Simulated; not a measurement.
An unnamed-code run: CsPbBr3 with a change (strain tensor (xx, yy, zz, yz, xz, xy) = (−0.46, +0.17, +0.92, +0.67, −0.24, −0.93) %); PBE (unnamed code), spin-orbit coupling left out.

Input:

Unnamed-code input:
```yaml
crystal:
  lattice:
    - [5.975167494, -0.0555257176, -0.0144066727]
    - [-0.0555257176, 6.0129850098, 0.0399184889]
    - [-0.0144066727, 0.0399184889, 6.0580058619]
  atoms:
    - { symbol: Cs, position: [0, 0, 0] }
    - { symbol: Pb, position: [0.5, 0.5, 0.5] }
    - { symbol: Br, position: [0, 0.5, 0.5] }
    - { symbol: Br, position: [0.5, 0.5, 0] }
    - { symbol: Br, position: [0.5, 0, 0.5] }
basis: { ecutwfc: 420, ecutrho_ratio: 4, xc_grid: 2, fft_grid_basis: typed }
kpoints: { mp_grid: { grid: [6, 6, 6] } }
hamiltonian:
  xc: pbe
  dispersion: none
  pseudopotentials: { kind: paw }
scf: { occupations: { method: fermi_dirac, width: 0.05 }, convergence: { dr2_threshold: 0.0000000005 } }
relax: { f_tol: 0.005, max_steps: 50 }
output: { forces: true, stress: true }
checkpoint: { write: state.ck, write_every: 1000 }
```

Output:

```
Relaxation: its limit of steps is 50 (relax.max_steps)
WARN dft: RAYON_NUM_THREADS=1 ignored (pool sized by the plan → 1); use --threads N
Pseudopotentials: kind: paw
Pseudopotential: Cs, paw, valence charge 9
Pseudopotential: Pb, paw, valence charge 14
Pseudopotential: Br, paw, valence charge 7
Functional definition: PBE
Crystal: 5 atoms, lattice volume = 217.626 Å³
Basis set: ecut = 420 eV, 4257 PW (Γ), exchange–correlation on 80×90×90 points (8 copies of the dense FFT grid, shifted against one another)
Bands: 27, of which v1, the nominal top of the filled ones, is band 22 counted from 1 (21 counted from 0)
Symmetry: 2 space group operations
Space group: P-1 (ITA 2), of the structure as read, at distance tolerance 6.0e-5 Å
k-points: 112 of 216
Initial density: superposition of atomic densities (neutral atoms: chi_scale 0, normalization atom), corrected by the library's trained network
Initial wavefunctions: pseudopotential atomic-orbital guess
Eigensolver: davidson
Functional: x = pbe(κ = 0.804, μ = 0.2195149727645171), c = pbe(β = 0.06672455060314922)
SCF iter   1: F=—  HF=-25933.271820 eV  |F-HF|=—  |Δ(HF+E_count)|=         —  Δρ=5.04e-4  dr2=5.30e-4  ethr=1.77e-3  ⟨swp⟩=7.8  Hψ=16245  notcnv=0
all-band conjugate gradients solve this SCF's bands
preconditioner: auto → Resta (q_TF=auto, 2.090 Å⁻¹)
SCF iter   2: F=—  HF=-25933.271463 eV  |F-HF|=—  |Δ(HF+E_count)|=   3.57e-4  Δρ=1.89e-4  dr2=9.71e-5  ethr=1.20e-6  ⟨swp⟩=3.2  Hψ=8503  notcnv=0  defer=16
SCF iter   3: F=—  HF=-25933.271603 eV  |F-HF|=—  |Δ(HF+E_count)|=   1.39e-4  Δρ=9.16e-5  dr2=2.30e-5  ethr=2.21e-7  ⟨swp⟩=2.1  Hψ=5273  notcnv=0  defer=16
SCF iter   4: F=—  HF=-25933.271657 eV  |F-HF|=—  |Δ(HF+E_count)|=   5.46e-5  Δρ=2.67e-5  dr2=2.86e-6  ethr=5.24e-8  ⟨swp⟩=2.0  Hψ=4390  notcnv=0  defer=16
SCF iter   5: F=—  HF=-25933.271611 eV  |F-HF|=—  |Δ(HF+E_count)|=   4.68e-5  Δρ=6.27e-6  dr2=1.10e-7  ethr=6.49e-9  ⟨swp⟩=2.0  Hψ=4558  notcnv=0  defer=16
SCF iter   6: F=—  HF=-25933.271611 eV  |F-HF|=—  |Δ(HF+E_count)|=   1.94e-7  Δρ=8.23e-7  dr2=2.11e-9  ethr=2.50e-10  ⟨swp⟩=2.0  Hψ=5300  notcnv=0  defer=16
SCF iter   7: F=-25933.271611 eV  HF=-25933.271611 eV  |F-HF|=8.73e-11  |Δ(HF+E_count)|=   6.40e-9  Δρ=2.55e-7  dr2=1.71e-10  ethr=1.14e-12  ⟨swp⟩=5.2  Hψ=13164  notcnv=0
SCF 1 converged in 7 iterations: F = -25933.271611 eV  dr2 = 1.71e-10
relax step   1: F+E_penalty+E_count = -25933.27161079 eV  Δ(F+E_penalty+E_count) = +0.000e0 eV  max|allowed force component| = 0.000e0 eV/Å  Δτ_max = 0.0000 Å  (7 SCF iters, accepted)
the relaxation is at rest under the 2 symmetry operations that the run kept from its start: a minimum is not shown …
SCF converged after 7 iterations
Free energy (F): -25933.271611 eV
Harris-Foulkes:  -25933.271611 eV  (|F-HF|=8.73e-11)
Internal energy: -25933.271611 eV  (E = F + TS)
E sigma→0 (E₀):  -25933.271611 eV
Fermi energy:    3.703075 eV
--- Per-component energies (eV) ---
  E_band       = -266.361721
  E_kinetic    = 827.181451
  E_local      = -2740.852202  (includes V_loc(G=0)·N_el)
  E_nonlocal   = 590.729375
  E_hartree    = 1005.509326
  E_xc         = -1188.596414
  E_vxc        = -569.164581  (∫ρ·V_xc dr)
  E_paw        = -22209.346626  (= ΣΔE_a)
  E_vpaw       = -385.274955  (= ΣTr[D̂ρ^β])
  E_aug_tail   = 0.000045  (compensation charges beyond the density's cutoff)
  E_ewald      = -2217.896566
  E_smearing   = -0.000000  (= −TS)
  E_closure    = 0.000000  (closes the sum)
  Σ components = -25933.271611   (vs F -25933.271611, Δ=0.00e0)
  [band-id]    e_kinetic+e_local+e_nonlocal+2·e_hartree+e_vxc+e_vpaw+e_augmentation_tail = -266.362215   (vs E_band -266.361721, Δ=-4.94e-4)
--- Forces (eV/Å), atoms counted from 1 ---
  atom   1  Cs     0.00000000     0.00000000     0.00000000
  atom   2  Pb     0.00000000     0.00000000     0.00000000
  atom   3  Br     0.00000000     0.00000000     0.00000000
  atom   4  Br     0.00000000     0.00000000     0.00000000
  atom   5  Br     0.00000000     0.00000000     0.00000000
  max |Σ_I F_I| component: 0.00e0 eV/Å
--- Stress (GPa, compression-positive) ---
        0.128908       0.078521       0.020139
        0.078521      -0.099165      -0.057710
        0.020139      -0.057710      -0.349655
  P = ⅓ Tr σ = -0.1066 GPa (-1.066 kbar)
  The stress holds the Pulay correction. Without it, at fixed plane waves, as pw.x and ABINIT print it: P = -0.1147 GPa
  The stress includes an estimate of the error left by incomplete SCF convergence (largest component 0.0001 GPa).
--- Band table ---
  band table: none
--- Relaxed structure (1 steps of the walk, 1 accepted, 0 SCFs on fresh bases) ---
  F+E_penalty+E_count = -25933.27161079 eV   max|allowed force component| = 0.000e0 eV/Å
  atoms:
    - { symbol: Cs, position: [0.0, 0.0, 0.0] }
    - { symbol: Pb, position: [0.49999999999999994, 0.4999999999999999, 0.5000000000000001] }
    - { symbol: Br, position: [1.0842021724855044e-18, 0.5, 0.5] }
    - { symbol: Br, position: [0.49999999999999994, 0.4999999999999999, 8.673617379884035e-19] }
    - { symbol: Br, position: [0.5, 8.673617379884035e-19, 0.5] }
```

With Pb present, leaving out spin-orbit coupling can change the band edges. Stability against distortions was not tested. The cell was made from CsPbBr3 in the cubic perovskite structure (space group Pm-3m, No. 221) by this change: strain tensor (xx, yy, zz, yz, xz, xy) = (−0.46, +0.17, +0.92, +0.67, −0.24, −0.93) %. Many cubic perovskites are stable only at high temperature; tilts and polar distortions were not tested. This is not the structure that CsPbBr3 has at room temperature and ambient pressure.
